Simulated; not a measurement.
Consider BaTe in the rock salt structure (space group Fm-3m, No. 225; a = 7.064 Å). Axes: x, y, z lie along the cube axes.

Level of theory: Kohn–Sham DFT with the PBE functional, run with PAW and 420 eV plane waves, no spin-orbit coupling.

Before the change:

| Property | Value |
|---|---|
| Electron mass | 1.3 mₑ along k, 0.28 mₑ across (at X) |

The change: biaxial strain +0.50 %, plane normal [001], relaxed out of plane (Cartesian); in-plane vectors clamped, the third vector and the atoms free.

Question: What happens to the in-plane stress?

Answer: The mean in-plane stress (compression positive) comes out as -0.4 GPa.

Question: How does this affect the electron mass?

Answer: The electron mass becomes 1.3 mₑ along k, 0.29 mₑ across (at X) (base: 1.3 mₑ along k, 0.28 mₑ across (at X)).

With Te present, leaving out spin-orbit coupling can change the band edges. The levels and masses belong to the bands next to the band gap. Masses are band curvatures over ±0.01 Å⁻¹ around the edge. Along k means along the line from Γ to the band edge. Whether these cells are dynamically stable was not tested.
